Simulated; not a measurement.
## A computed series for InSb: response to strain

The parent structure is InSb in the zinc blende structure (space group F-43m, No. 216; a = 6.519 Å). Axes: x, y, z lie along the cube axes.

Strains are applied to the cell and any free atomic positions relax.

Computed with DFT with PBEsol, PAW potentials and a 420 eV plane-wave cutoff, spin-orbit coupling left out.

Notes on the quantities. pressure: mean of the normal stresses, compression positive; energy relative to the base: free energy F.

```csv
variant,pressure,energy relative to the base,shortest interatomic distance
base,0.0 GPa,0 meV/atom,2.823 Å
uniaxial strain ε_zz = −1.00 %,0.4 GPa,+0.7 meV/atom,2.813 Å
uniaxial strain ε_zz = −0.50 %,(withheld),+0.2 meV/atom,(withheld)
uniaxial strain ε_zz = +0.50 %,-0.2 GPa,+0.2 meV/atom,2.827 Å
uniaxial strain ε_zz = +1.00 %,-0.4 GPa,+0.7 meV/atom,2.832 Å
uniaxial strain ε_zz = +1.50 %,-0.6 GPa,+1.5 meV/atom,2.837 Å
uniaxial strain ε_zz = +2.00 %,-0.8 GPa,+2.6 meV/atom,2.842 Å
uniaxial strain ε_zz = +2.50 %,-1.0 GPa,+4.0 meV/atom,2.846 Å
uniaxial strain ε_zz = +3.00 %,-1.2 GPa,+5.8 meV/atom,2.851 Å
```

What belongs in the blanks?


- uniaxial strain ε_zz = −0.50 %, pressure: 0.2 GPa
- uniaxial strain ε_zz = −0.50 %, shortest interatomic distance: 2.818 Å

Whether these cells are dynamically stable was not tested. The final runs are not spin-polarised.
